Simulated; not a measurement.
**Br on the 1x1 (111) surface of fcc Al, one in a 1x1 cell, started at the site 'top Al'**

Method: PBE (plane waves to 420 eV, PAW).

Slab: 4 Al layers, 7.0 Å thick at the start under the adsorbate (thin: gaps and levels are the slab's own); k 12x12x1, smearing 0.1 eV, dipole-corrected; 2 atoms held, the rest relaxed; held to the start's symmetry, so lower structures may exist; no spin, no spin-orbit, no U, no dispersion correction. At the end it is bonded to Al. In PBE it is, or lies within 0.03 eV of, the lowest of the starts that converged.

| Property | Value |
|---|---|
| adsorption energy against ½ Br2(g) | -3.1 kJ/mol |
| work function of the top face | 4.50 eV |
| change of the work function | 0.46 eV |
| change of the step from the bottom to the top vacuum level, against the clean slab | 0.55 eV |
| energy released by relaxation | 0.016 eV |
| height of the binding atom over the mean of the host atoms within 0.3 Å of the top one | 2.584 Å |
| nearest host atom of the binding atom | Al at 2.58 Å |
| largest move of a host atom | 0.01 Å |
| cost | around 40 core-seconds (rough) |

A negative adsorption energy means that the adsorbate is more stable on the surface than in its reference. This is a full monolayer with Br atoms only 2.86 Å apart, so the value includes their strong mutual repulsion and isn't that of a lone Br atom on Al.
